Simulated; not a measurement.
Consider ZnSe in the zinc blende structure (space group F-43m, No. 216; a = 5.665 Å).

Structures relaxed with r2SCAN, no spin-orbit coupling.

Base:

Simulated powder pattern, Cu Kα1, λ = 1.54056 Å (kinematic, ideal powder, no thermal factors, no anomalous dispersion; the 8 strongest lines at most, above 2 %, up to 2θ = 90°):

```tsv
2θ (°)	I/Imax (%)	hkl
27.24	100	(111)
45.23	73	(220)
53.61	44	(311)
65.89	12	(400)
72.69	17	(331)
83.53	23	(422)
89.90	13	(511)
```

Perturbation: a fraction x = 0.667 of the Se sites is given to W, ordered in a cell of 6 atoms (starting symmetry P3m1) and fully relaxed.

Starting cell:

```
CELL_PARAMETERS angstrom
     -2.78927     0.00000    -2.78927
      2.78927    -2.78927     0.00000
     -5.57855    -5.57855     5.57855
ATOMIC_POSITIONS crystal
  W  0.00000 0.00000 0.75000
  Se 0.33333 0.66667 0.41667
  W  0.66667 0.33333 0.08333
  Zn 0.00000 0.00000 0.00000
  Zn 0.33333 0.66667 0.66667
  Zn 0.66667 0.33333 0.33333
```

Question: Predict the new powder pattern.

Answer: 
Simulated powder pattern, Cu Kα1, λ = 1.54056 Å (kinematic, ideal powder, no thermal factors, no anomalous dispersion; the 8 strongest lines at most, above 2 %, up to 2θ = 90°):

```tsv
2θ (°)	I/Imax (%)	hkl
5.62	100	(001)
16.90	20	(003)
34.19	20	(006)
37.91	66	(101)
39.23	28	(012)
44.20	18	(104)
47.64	37	(015)
51.62	18	(016)
```

The indices refer to each structure's own conventional cell; one index is shown for lines that coincide. The space group is now P3m1 (No. 156).

Each cell is one ordered arrangement of few atoms, which overstates ordering effects compared with a random alloy. Stability against distortions was not tested. The final runs are not spin-polarised. Zn3W2Se, a hypothetical compound with W placed on anion sites, comes out metallic. Under x(W) = 0.667, 6 atoms, P3m1 the cell changed shape so far that it is another structure.
